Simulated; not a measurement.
Start of a relaxation of (Al,Si)(P,Si) alloy cell Al3P3Si2 (zinc blende start), prepared with a machine-learned potential:

```xyz
64
Lattice="11.0248 -0.0002 -0.0009 -0.0002 11.0257 -0.0001 -0.0009 -0.0001 11.0265" Properties=species:S:1:pos:R:3 pbc="T T T"
Al     5.5219    -0.0367     0.0176
Si     8.2582     2.8208     0.0186
Al     8.2500    -0.0501     2.6804
Si    -0.0458     0.0013     0.0059
Si     2.7287     2.7858     0.0130
Al     5.5467     5.4821     0.0350
Si     8.3366     8.2659    -0.0164
Al     2.7863     0.0063     2.7844
Si     5.4476     2.8459     2.7460
Al     8.2260     5.5237     2.7143
Al     5.5229     0.0601     5.4814
Al     8.2240     2.8266     5.5268
Al     8.2628    -0.0429     8.2929
Al    -0.0024     5.5075     0.0370
Al     2.7697     8.2275     0.0263
Al     0.0090     2.8486     2.7152
Si     2.7520     5.4221     2.7431
Al     5.5808     8.2508     2.7165
Al     0.0676    -0.0382     5.5461
Si     2.7948     2.7909     5.4783
Al     5.5105     5.4615     5.5264
Al     8.2473     8.2318     5.4993
Si     2.7051     0.0938     8.2693
Al     5.5536     2.7853     8.2637
Al     8.2851     5.5316     8.3121
Al     0.0144     8.1955     2.7254
Al     0.0063     5.4876     5.4868
Al     2.6891     8.2294     5.5397
Al     0.0616     2.8244     8.2653
Al     2.7542     5.4691     8.2674
Al     5.5318     8.1960     8.3188
Al    -0.0554     8.2563     8.2742
Si     6.8552     1.5229     1.3804
P      9.5827     4.1688     1.3357
Si     9.6566     1.3843     4.1300
Si     1.3600     1.3783     1.2915
P      4.0539     4.1278     1.3941
P      6.9944     6.9568     1.2762
P      9.6476     9.5808     1.2952
P      4.1327     1.5044     4.1296
P      6.8332     4.1351     4.0732
P      9.6318     6.8557     4.1139
P      6.9138     1.3854     6.9011
P      9.6467     4.1755     6.9043
Si     9.6382     1.4268     9.7442
P      1.4364     6.7751     1.4141
P      4.1461     9.6135     1.4040
P      1.4634     4.1238     4.1358
Si     4.0818     6.8093     4.0580
P      6.8972     9.6455     4.1306
P      1.4609     1.4604     6.8345
P      4.0940     4.0813     6.8589
P      6.9067     6.8352     6.9013
P      9.6232     9.6217     6.8620
Si     4.0459     1.4181     9.6632
P      6.9445     4.1308     9.6829
P      9.6233     6.9046     9.7161
P      1.3768     9.6072     4.1022
P      1.3249     6.8350     6.9248
Si     4.0730     9.7199     6.9712
P      1.4216     4.1545     9.7134
P      4.1386     6.8127     9.6841
P      6.9585     9.5392     9.7250
Si     1.3590     9.7611     9.6509
```

Level of theory: PBE (plane waves to 420 eV, PAW). Scalar-relativistic, without spin–orbit coupling. Its k-point mesh 2×2×2 shifted by 0.5, 0.5, 0.5, Fermi–Dirac width 0.01 eV.

Held fixed: nothing of the cell; free forces relaxed under 0.03 eV/Å.

Question: What does it relax into, and how much energy is released?

Answer: The energy falls by 0.843 eV, and the end has space group P1.

```xyz
64
Lattice="11.0356 -0.0017 0.0069 -0.0017 11.0160 -0.0036 0.0069 -0.0036 11.0264" Properties=species:S:1:pos:R:3 pbc="T T T"
Al     5.4835    -0.0399    -0.0099
Si     8.2488     2.7785     0.0347
Al     8.2982     0.0208     2.7873
Si    -0.0235     0.0256    -0.0106
Si     2.7311     2.7019    -0.0198
Al     5.5491     5.5189     0.0009
Si     8.3304     8.2697    -0.0280
Al     2.7621    -0.0241     2.7366
Si     5.4886     2.7882     2.7647
Al     8.2556     5.5122     2.7286
Al     5.5566     0.0141     5.5559
Al     8.2868     2.7266     5.5147
Al     8.2736    -0.0377     8.2654
Al    -0.0016     5.4897     0.0084
Al     2.7899     8.2793     0.0136
Al    -0.0395     2.7653     2.7304
Si     2.7881     5.4958     2.8016
Al     5.5425     8.2880     2.7506
Al     0.0161    -0.0205     5.4909
Si     2.8058     2.7719     5.5031
Al     5.4824     5.4959     5.4774
Al     8.2455     8.2490     5.5043
Si     2.7466     0.0764     8.2903
Al     5.5486     2.7178     8.2687
Al     8.2963     5.5187     8.2829
Al     0.0253     8.2289     2.7647
Al     0.0050     5.5097     5.5399
Al     2.7100     8.2474     5.5382
Al     0.0373     2.7564     8.2800
Al     2.7604     5.5076     8.2609
Al     5.5102     8.2265     8.2812
Al    -0.0267     8.2969     8.2428
Si     6.8495     1.4341     1.3818
P      9.5914     4.1517     1.3291
Si     9.6988     1.3880     4.1647
Si     1.3563     1.3910     1.3545
P      4.0658     4.1057     1.4107
P      6.9731     6.9694     1.3209
P      9.6737     9.6015     1.3133
P      4.1610     1.4670     4.1406
P      6.8341     4.1109     4.0923
P      9.6491     6.8469     4.1258
P      6.9220     1.3912     6.9047
P      9.6697     4.1428     6.9121
Si     9.6218     1.3771     9.7145
P      1.4285     6.7819     1.4261
P      4.1747     9.6161     1.4058
P      1.4491     4.1249     4.1294
Si     4.1128     6.8729     4.0857
P      6.9019     9.6417     4.1248
P      1.4712     1.4045     6.8431
P      4.1216     4.0835     6.8571
P      6.8893     6.8283     6.8948
P      9.6364     9.6095     6.8597
Si     4.1070     1.3964     9.6337
P      6.9510     4.1186     9.6854
P      9.6505     6.9185     9.6904
P      1.3779     9.6184     4.1245
P      1.3333     6.8525     6.9270
Si     4.0820     9.6987     6.9460
P      1.4514     4.1250     9.6888
P      4.1548     6.8270     9.6696
P      6.9525     9.5323     9.6935
Si     1.3470     9.7145     9.6305
```
